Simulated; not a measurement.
**Convergence series on Rb3Nb2Br9 (P6_3/mmc, 28 atoms in the cell)**

```
CELL_PARAMETERS angstrom
      7.67273     0.00000     0.00000
     -3.83637     6.64478     0.00000
      0.00000     0.00000    18.17306
ATOMIC_POSITIONS crystal
  Rb 0.33333 0.66667 0.06887
  Rb 0.66667 0.33333 0.56887
  Rb 0.33333 0.66667 0.43113
  Rb 0.66667 0.33333 0.93113
  Br 0.82878 0.65756 0.09188
  Br 0.17122 0.82878 0.59188
  Br 0.34244 0.17122 0.09188
  Br 0.17122 0.34244 0.59188
  Br 0.82878 0.17122 0.09188
  Br 0.65756 0.82878 0.59188
  Br 0.34244 0.17122 0.40812
  Br 0.17122 0.82878 0.90812
  Br 0.82878 0.65756 0.40812
  Br 0.65756 0.82878 0.90812
  Br 0.82878 0.17122 0.40812
  Br 0.17122 0.34244 0.90812
  Rb 0.00000 0.00000 0.25000
  Rb 0.00000 0.00000 0.75000
  Br 0.49404 0.98808 0.25000
  Br 0.50596 0.49404 0.75000
  Br 0.01192 0.50596 0.25000
  Br 0.50596 0.01192 0.75000
  Br 0.49404 0.50596 0.25000
  Br 0.98808 0.49404 0.75000
  Nb 0.33333 0.66667 0.82625
  Nb 0.66667 0.33333 0.32625
  Nb 0.33333 0.66667 0.67375
  Nb 0.66667 0.33333 0.17375
```

Computed with PBEsol, default PAW files made with PBE (plane waves).

The starting cell comes from a database of published, mostly measured structures (it also holds non-ambient and calculated ones), without a prior relaxation at this level. Its lattice was rescaled by a random factor within 2.5 % of one. Spin polarisation is off. The program's pressure includes its estimate of the finite-basis (Pulay) stress. Without a gap this mesh is coarse (it stands for a supercell whose shortest vector is 18 Å).

Held fixed: kpoints.mp_grid.grid = 3 3 1; hamiltonian.xc = pbesol; hamiltonian.pseudopotentials = {kind: paw} (the program's default PAW files); scf.occupations.method = fermi_dirac; scf.occupations.width = 0.136 eV.

ΔF is the free energy per atom less that of the last row (840 eV).

The first pressure column holds the program's estimate of the finite-basis (Pulay) stress, which hides part of the cutoff error; the other is without it.

The series runs over basis.ecutwfc = 170 eV; 210 eV; 250 eV; 295 eV; 335 eV; 380 eV; 420 eV; 485 eV; 545 eV; 630 eV; 735 eV; 840 eV.

### Question
From which setting on does the pressure stay within 0.2 GPa of the last one?

### Answer
From basis.ecutwfc = 250 eV on; the one before it is off by 0.33 GPa. The value it settles on is -1.7 GPa at this level of theory and with the other settings as held.

### Question
From which setting on does the largest force stay within 0.01 eV/Å of the last one?

### Answer
From basis.ecutwfc = 335 eV on; the one before it is off by 0.017 eV/Å. The value it settles on is 0.446 eV/Å at this level of theory and with the other settings as held.

```tsv
basis.ecutwfc	ΔF (meV/atom)	pressure (GPa)	largest force (eV/Å)	pressure at a fixed set of plane waves (GPa)	plane waves	iterations
170 eV	2354.9	-2.66	1.098	-39.00	4641	10
210 eV	700.1	-1.32	0.315	-16.87	6373	9
250 eV	172.3	-1.58	0.393	-6.84	8279	9
295 eV	26.4	-1.65	0.464	-2.80	10707	9
335 eV	3.8	-1.65	0.449	-1.85	13003	9
380 eV	1.04	-1.65	0.446	-1.67	15585	9
420 eV	0.74	-1.66	0.446	-1.67	18127	9
485 eV	0.24	-1.66	0.446	-1.66	22511	9
545 eV	0.08	-1.66	0.446	-1.66	26823	9
630 eV	0.04	-1.66	0.446	-1.66	33219	9
735 eV	0.02	-1.66	0.446	-1.66	41829	9
840 eV	0.00	-1.66	0.446	-1.66	51229	8
```

Keys are those of the program.
